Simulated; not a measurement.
**AlP under load (space group Imm2): band-edge transport data**

Here is the system:

```yaml
crystal:
  lattice:
    - [0.02102, 2.75962, 2.71896]
    - [2.75962, 0.02102, 2.71896]
    - [2.78064, 2.78064, 0.00000]
  atoms:
    - { symbol: Al, position: [0.99890, 0.99890, 0.00110] }
    - { symbol: P, position: [0.75110, 0.75110, 0.74890] }
```

The numbers are results of r2SCAN with spin-orbit coupling, rigid bands (plane waves, PAW), not measurements. Condition of this run: uniaxial stress along [110] of -2 GPa (compression positive) (the target of the relaxation). Cell: cell and atoms relaxed with r2SCAN, then loaded as said.

```
Property                                                                                                                                                           Value
---------------------------------------------------------------------------------------------------------------------------------------  -------------------------------
band gap                                                                                                                                                         1.81 eV
electron conductivity mass (300 K, dilute)                                                                                               0.27 (x), 0.27 (y), 0.71 (z) mₑ
hole conductivity mass (300 K, dilute)                                                                                                   0.66 (x), 0.66 (y), 0.64 (z) mₑ
effective density of states N_c (300 K)                                                                                                                      6.5e18 cm⁻³
effective density of states N_v (300 K)                                                                                                                      2.8e19 cm⁻³
density-of-states mass, electrons                                                                                                                                0.41 mₑ
density-of-states mass, holes                                                                                                                                    1.07 mₑ
Seebeck coefficient, n-type 1e19 cm⁻³, 300 K                                                                                                                   -215 μV/K
best n-type power factor at 300 K for τ = 10 fs (best axis; densities from 1e16 to 1e21 cm⁻³ tried, whether or not they can be reached)      7.6 μW/(cm·K²) at 1e20 cm⁻³
Seebeck coefficient, p-type 1e19 cm⁻³, 300 K                                                                                                                    367 μV/K
best p-type power factor at 300 K for τ = 10 fs (best axis; densities from 1e16 to 1e21 cm⁻³ tried, whether or not they can be reached)     18.6 μW/(cm·K²) at 3e20 cm⁻³
```

Rigid bands; masses and Seebeck coefficients take one relaxation time τ for all states and one kind of carrier; polarons and phonon drag are left out.
